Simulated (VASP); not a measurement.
# Li2Se: band gap against strain

Li2Se (antifluorite, Fm-3m, 18.000 Å³/atom and stress up to 0.05 GPa in the relaxed cell, cube axes along x, y and z) under an equal strain ε along all three axes. PBE in VASP (plane waves, PAW), 600 eV, 10×10×10 Γ-centred mesh, Gaussian smearing 0.05 eV; ions are relaxed, or left where forces stay under 0.02 eV/Å, within the symmetry of each cell. Gaps are the smallest on the run's k-mesh, which can miss an edge that lies off it, without spin-orbit coupling; in all rows the valence edge lies at Γ and the conduction edge at about 1.0 Å⁻¹ from Γ.

Here s stands for strain and Eg for gap.

| strain (%) | gap (eV) |
|---|---|
| -3.00 | ? |
| -1.50 | 2.93 |
| -1.00 | 2.95 |
| -0.50 | 2.96 |
| 0.00 | 2.97 |
| 0.50 | 2.98 |
| 1.00 | 2.99 |
| 1.50 | 3.00 |

Fit Eg of the 7 rows that show it with a straight line. Means: s 0, Eg 2.969. About the means, the sum of products is 0.15500 and the sum of squares of s is 7.0000; the slope is their ratio. Least squares gives Eg = 2.969 + 0.0221·s. Residuals (row less fit): -0.006, 0.003, 0.002, 0.001, 0.000, -0.001, -0.002; standard error 0.003 (degrees of freedom: 5). Over these rows the gap moves by 2.2 ± 0.1 eV per unit strain, or 0.7 eV per unit of ln V.

Question: Estimate the missing Eg (s = -3.00); what did the run itself give?

Answer: Eg = 2.969 + 0.0221 × (-3.0) = 2.903 eV. The calculation gives 2.89 eV, 0.013 eV below the prediction (11.8 % of the range of Eg in the table). The row lies outside the fitted rows, so this is an extrapolation. The scatter of the fitted rows lies at the last printed digit.

Other structures, which can take over under pressure, weren't tried. Spin-orbit coupling is left out, which can shift this property for Li2Se. Rows are the converged runs of the series near zero and its far end, less any whose ions stayed unrelaxed beside relaxed ones; series whose fitted rows scatter by over a few per cent of the range, as at a crossing or softening among them, aren't shown in this form. Most that stay on the fit to the last digits aren't either.
